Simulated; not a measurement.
Consider the following.

```
HgSe
1.0
    0.00000     2.98914     3.18212
    2.98914     0.00000     3.18212
    2.98914     2.98914     0.00000
Hg Se
1 1
Direct
  0.00000   0.00000   0.00000
  0.75000   0.75000   0.75000
```

Computed with PBEsol, rigid bands (plane waves, PAW, scalar-relativistic). Condition of this run: biaxial stress xx = yy = 1 GPa (compression positive) (the target of the relaxation). Cell: cell and atoms relaxed with PBEsol, then loaded as said.

Q: Is this a good metal at this level?

A: No. No gap is resolved, and few carriers conduct, as in a semimetal or a zero-gap semiconductor. N(E_F) = 0.023 states/eV a cell at 300 K and the Drude plasma energy along the best axis is 0.29 eV, against 9 to 13 eV for Cu, Ag and Al at such levels.

Spin-orbit coupling is left out; it can open or close a small gap.
